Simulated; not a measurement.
# A computed series for VN: response to strain

Start from VN (space group P-6m2, No. 187; a = 2.711 Å, c = 2.621 Å; a cell from a computed database, its experimental status unchecked; relaxed with 0.1 eV smearing). Axes: x lies along a and z along c of the hexagonal cell.

Strains are applied to the cell and any free atomic positions relax; under biaxial strain the out-of-plane vector relaxes too; under stress the whole cell relaxes.

Calculations: Kohn–Sham DFT with the PBEsol functional, run with PAW and 420 eV plane waves, no spin-orbit coupling, earlier PAW set.

Notes on the quantities. pressure: mean of the normal stresses, compression positive.

```json
[
 {"case": "base", "shortest interatomic distance": "2.041 Å", "pressure": "0.0 GPa"},
 {"case": "biaxial strain −1.75 %, plane normal [001], relaxed out of plane", "shortest interatomic distance": "2.025 Å", "pressure": "10.4 GPa"},
 {"case": "biaxial strain −0.89 %, plane normal [001], relaxed out of plane", "shortest interatomic distance": "2.033 Å", "pressure": "5.1 GPa"},
 {"case": "biaxial strain −0.75 %, plane normal [001], relaxed out of plane", "shortest interatomic distance": "2.034 Å", "pressure": "4.3 GPa"},
 {"case": "isotropic strain −5.25 %", "shortest interatomic distance": "1.934 Å", "pressure": "83.2 GPa"},
 {"case": "isotropic strain −0.54 %", "shortest interatomic distance": "2.030 Å", "pressure": "6.1 GPa"},
 {"case": "isotropic strain +1.29 %", "shortest interatomic distance": "2.068 Å", "pressure": "-12.9 GPa"},
 {"case": "isotropic strain +1.79 %", "shortest interatomic distance": "2.078 Å", "pressure": "-17.3 GPa"},
 {"case": "uniaxial strain ε_zz = −4.99 %", "shortest interatomic distance": "2.000 Å", "pressure": "24.3 GPa"},
 {"case": "uniaxial stress, 1 GPa compression along z", "shortest interatomic distance": "2.041 Å", "pressure": "–"}
]
```

Beyond what the load breaks, stability against distortions was not tested. Starting moments died away, wholly or in part, for the base; another magnetic solution may exist. All final runs are without spin polarisation.
